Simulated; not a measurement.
# Ca(OH)2: pressure series

The parent structure is Ca(OH)2 (space group P-3m1, No. 164; a = 3.6233 Å, c = 5.0011 Å; layered).

Cell and atoms are relaxed at each pressure within the P-3m1 symmetry, which keeps every O–H bond along c.

Level of theory: PBE (plane waves to 420 eV, PAW, without spin-orbit coupling).

Computed cases, in order: pressure −1 GPa; 0 GPa (base); pressure 1.8 GPa; pressure 4.2 GPa; pressure 9 GPa; pressure 18 GPa; pressure 30 GPa; pressure 45 GPa; pressure 60 GPa.

Between which two neighbouring cases does the gap turn between direct and indirect?

Between pressure 18 GPa (5.26 eV, direct at Γ) and pressure 30 GPa (5.18 eV, indirect, K → M). The whole series: pressure −1 GPa: 3.82 eV, direct at Γ; 0 GPa (base): 4.09 eV, direct at Γ; pressure 1.8 GPa: 4.31 eV, direct at Γ; pressure 4.2 GPa: 4.51 eV, direct at Γ; pressure 9 GPa: 4.82 eV, direct at Γ; pressure 18 GPa: 5.26 eV, direct at Γ; pressure 30 GPa: 5.18 eV, indirect, K → M; pressure 45 GPa: 4.84 eV, indirect, K → M; pressure 60 GPa: 4.53 eV, indirect, K → M.

Load acts through the strain it causes; cell and atoms are relaxed under it. No phonon test of stability was made. No other phases and no tilted O–H bonds were tried under pressure, though real Ca(OH)2 does not keep this ideal structure at the higher pressures, so the turn belongs to the ideal structure alone. No dispersion term is included, though the crystal is made of layers, chains or molecules, so its spacings can come out too wide.

The program is a quantum-chemistry and plane-wave code.
